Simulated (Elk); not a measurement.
Converging the k-point mesh at a smearing width of 0.05 eV: Nb (Im-3m, 1 atom in the cell)

```
CELL_PARAMETERS angstrom
     -1.65825     1.65825     1.65825
      1.65825    -1.65825     1.65825
      1.65825     1.65825    -1.65825
ATOMIC_POSITIONS crystal
  Nb 0.00000 0.00000 0.00000
```

Method: Elk with PBE, all-electron FP-LAPW, Elk's shipped species files, APW+lo basis with extra local orbitals.

Base settings: xctype = 20; rgkmax = 8; swidth = 0.00367493 Ha; ngridk = 8 8 8; gmaxvr = 16 1/bohr; nxlo = 2; lorbcnd = true; lmaxi = 2; maxscl = 100.

In this ladder: swidth = 0.00183747 Ha.

The second cell is the first with its lattice scaled by 0.98.

Only quantities that move along the ladder and can be compared are tabulated.

The starting cell has typed, rounded lattice constants, without a prior relaxation at this level. Its lattice was rescaled by up to half a per cent. Spin polarisation is off. Values depend on the basis (sphere radii, cutoffs, local orbitals), which need not be converged.

```csv
ngridk,free energy less the last step's (meV/atom),energy of the compressed cell less the first (meV/atom)
5 5 5,50.85,23.67
6 6 6,17.43,12.54
7 7 7,19.53,35.82
9 9 9,-8.67,31.66
10 10 10,22.48,33.95
15 15 15,1.57,35.65
18 18 18,0.25,34.25
22 22 22,-0.07,33.75
27 27 27,0.21,32.87
33 33 33,0.00,33.54
```

Coarsest ngridk that holds the free energy within 5 meV/atom of the last step, with all finer ones: 15 15 15; the step before is off by 22 meV/atom.

Coarsest ngridk that holds the energy of the compressed cell less the first within 1 meV/atom: not settled: the last two steps still differ by 0.67 meV/atom, over half the tolerance, so the ladder does not show it.
